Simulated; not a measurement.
Adsorption energy and surface dipole of F on the 1x1 (001) (indexed on the two-atom tetragonal cell) surface of TiAl (cut with top plane Ti), one in a 2x2 cell, started at the site 'bridge Ti-Ti (span 2.8 Å)', worked from the runs' numbers; total energies count from the potentials' own zero.

All values below come from PBE (plane waves to 420 eV, PAW).

Slab: 21 atoms, 7.9 Å thick at the start under the adsorbate (thin: gaps and levels are the slab's own); k 5x5x1, smearing 0.1 eV, dipole-corrected; 8 atoms held, the rest relaxed; symmetry of the start imposed; no spin, no spin-orbit, no U, no dispersion correction. At the end it is bonded to 2 Ti. In PBE it is, or lies within 0.03 eV of, the lowest of the starts that converged.

| quantity | value |
|---|---|
| slab with the adsorbate | -35104.288 eV |
| clean slab, same cell and mesh | -34293.689 eV |
| reference, ½ F2(g) | -805.593 eV |
| area of the cell | 31.93 Å² |
| change of the step from the bottom to the top vacuum level | -0.219 eV |

Problem. What is the adsorption energy against this reference?

Solution. E(slab + adsorbate) − E(slab) − E(reference) = -5.01 eV, so in this state the adsorbate is more stable than in the reference, at a coverage of 3.13 a nm².

Problem. What dipole does adsorption add to the slab along the outward normal (Helmholtz relation, ε₀ = 0.005526 e/(V·Å))?

Solution. p = −ε₀·A·ΔV = 0.039 e·Å = 0.19 D; its positive end points to the vacuum, which lowers the vacuum level.
